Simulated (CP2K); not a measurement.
Worked example: self-consistent single point of BAs (R3m, 2 atoms in the cell) in CP2K.

Level of theory: PBE, GPW, DZVP-MOLOPT-SR-GTH basis, GTH-PBE potentials (GTH_POTENTIALS) in CP2K.

```yaml
crystal:
  lattice:
    - [3.36983, 0.00000, 0.00000]
    - [1.68491, 2.91836, 0.00000]
    - [1.68491, 0.97279, 2.75145]
  atoms:
    - { symbol: B, position: [0.00606, 0.00606, 0.00606] }
    - { symbol: As, position: [0.25000, 0.25000, 0.25000] }
```

Reference input (self-consistent single point, DFT PBE, GPW, DZVP-MOLOPT-SR-GTH basis, GTH-PBE potentials (GTH_POTENTIALS)): CUTOFF = 400 Ry; REL_CUTOFF = 50 Ry; SMEAR/METHOD = FERMI_DIRAC; ELECTRONIC_TEMPERATURE = 232.09 K; KPOINTS/SCHEME = MONKHORST-PACK 4 4 4; GAMMA_CENTERED = T; XC_FUNCTIONAL = PBE; B/BASIS_SET = DZVP-MOLOPT-SR-GTH-q3; B/POTENTIAL = GTH-PBE-q3; As/BASIS_SET = DZVP-MOLOPT-SR-GTH-q5; As/POTENTIAL = GTH-PBE-q5; METHOD = GPW. This run's input differs from it in these lines:

```diff
@@ -40,4 +40,3 @@
     &KPOINTS
-      SCHEME MONKHORST-PACK 4 4 4
-      GAMMA_CENTERED T
+      SCHEME MONKHORST-PACK 11 11 11
     &END KPOINTS
```

Output (repeated stretches shortened):

```
 SCF WAVEFUNCTION OPTIMIZATION

  Step     Update method      Time    Convergence         Total energy    Change
     1 NoMix/Diag. 0.30E+00      -     1.09779756        -9.3287995363 -9.33E+00
     2 Broy./Diag. 0.30E+00      -     0.11743157        -8.9359554067  3.93E-01
     3 Broy./Diag. 0.30E+00      -     0.16571141        -9.0357919504 -9.98E-02
     4 Broy./Diag. 0.30E+00      -     0.01886500        -9.1077727223 -7.20E-02
     5 Broy./Diag. 0.30E+00      -     0.00489248        -9.1303180475 -2.25E-02
     6 Broy./Diag. 0.30E+00      -     0.00187228        -9.1409529258 -1.06E-02
     7 Broy./Diag. 0.30E+00      -     0.00007747        -9.1416757444 -7.23E-04
     8 Broy./Diag. 0.30E+00      -     0.00005196        -9.1419124940 -2.37E-04
     9 Broy./Diag. 0.30E+00      -     0.00000416        -9.1419639963 -5.15E-05
    10 Broy./Diag. 0.30E+00      -     0.00000113        -9.1419763963 -1.24E-05
    11 Broy./Diag. 0.30E+00      -     0.00000023        -9.1419774742 -1.08E-06
  *** SCF run converged in    11 steps ***

  Overlap energy of the core charge distribution:               0.00000009245439
  Self energy of the core charge distribution:                -19.62168858820840
  Core Hamiltonian energy:                                      5.12005015276959
  Hartree energy:                                               8.06420802550585
  Exchange-correlation energy:                                 -2.70454715677093
  Electronic entropic energy:                                  -0.00000000000001
  Fermi energy:                                                 0.28484724386954

  Total energy:                                                -9.14197747424949
  Total energy (extrapolated to T->0):                         -9.14197747424949

                     Mulliken Population Analysis

   [... lines left out ...]

 STRESS| Analytical stress tensor [bar]
 STRESS|                        x                   y                   z
 STRESS|      x        6.46277671640E+04   1.72251813467E+04   1.21801016266E+04
 STRESS|      y        1.72251813467E+04   4.47384276009E+04   7.03211687716E+03
 STRESS|      z        1.21801016266E+04   7.03211687716E+03   3.97662311750E+04
 STRESS| 1/3 Trace                                             4.97108086466E+04
```

The run converged in 11 iterations. Against the reference run the free energy falls by 90.9 meV/atom, the pressure goes from 5.56 to 4.97 GPa, the largest force goes from 0.971 to 0.936 eV/Å and the gap on the mesh goes from 1.172 to 1.030 eV.

The starting cell has typed, rounded lattice constants, without a prior relaxation at this level. Its lattice was rescaled by up to half a per cent. One atom was moved a little off its site on purpose. Values carry the incompleteness of an atom-centred basis. With a pressure of about 5 GPa the cell is away from its equilibrium volume at this level.

Cost on one core of a shared machine: roughly 70 s.
